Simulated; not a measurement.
Consider a 24-atom cell of (Ce,Sn)O2 started in the polar orthorhombic (Pca2_1) structure, site fractions Ce 0.750, Sn 0.250, short-range order 0.00 among the nearest mixed sites of the first mixed sublattice (0 is random, a negative value favours unlike neighbours), space group Pc at the end. Its start, relaxed beforehand with the learned potential CHGNet:

```
CELL_PARAMETERS angstrom
      5.48543     0.00000    -0.01247
      0.00000    10.89379     0.00000
     -0.01233     0.00000     5.43349
ATOMIC_POSITIONS crystal
  Ce 0.50519 0.37475 0.30511
  Sn 0.53257 0.86963 0.28125
  Ce 0.00067 0.37616 0.80789
  Ce 0.99492 0.87506 0.78292
  Ce 0.50067 0.12384 0.80789
  Ce 0.49492 0.62494 0.78292
  Ce 0.00519 0.12525 0.30511
  Sn 0.03257 0.63037 0.28125
  O  0.78977 0.51963 0.09216
  O  0.78428 0.00707 0.03691
  O  0.70506 0.47880 0.60117
  O  0.70795 0.98269 0.52838
  O  0.20506 0.02120 0.60117
  O  0.20795 0.51731 0.52838
  O  0.28977 0.98037 0.09216
  O  0.28428 0.49293 0.03691
  O  0.25932 0.26352 0.55795
  O  0.29273 0.76484 0.48886
  O  0.24811 0.24089 0.05708
  O  0.17942 0.72605 0.99632
  O  0.74811 0.25911 0.05708
  O  0.67942 0.77395 0.99632
  O  0.75932 0.23648 0.55795
  O  0.79273 0.73516 0.48886
```

Methods: PBE (plane waves to 420 eV, PAW); HSE06 (plane waves to 420 eV, PAW). Geometries and values that name no level are of the first. Spin–orbit coupling is left out; the runs are not spin-polarised; cerium has no Hubbard term. Its k-point mesh 4×2×4, Fermi–Dirac width 0.01 eV. HSE06 ran on meshes of its own (3×2×3); its edges and gaps are taken over the mesh and over extra points off it, mostly where PBE has its edges.

Problem. Predict the alloy's volume, bond lengths and gap.

Solution. The volume per atom comes out as 13.53 Å³ and the Ce–O bonds (within 1.22 times the sum of covalent radii) is 2.383 Å on average, from 2.217 to 2.573 (48). The O–Sn bonds (within 1.22 times the sum of covalent radii) is 2.093 Å on average, from 2.032 to 2.303 (10), the check of the structure type comes out as not passed: over a tenth of the atoms count other neighbours than the ideal type within 1.2 times their shortest bond (scaled by covalent radii), so no mixing enthalpy is given and the PBE gap over the mesh and listed points off it comes out as 1.84 eV. The HSE06 gap (3×2×3 mesh and extra points off it) comes out as 3.44 eV.
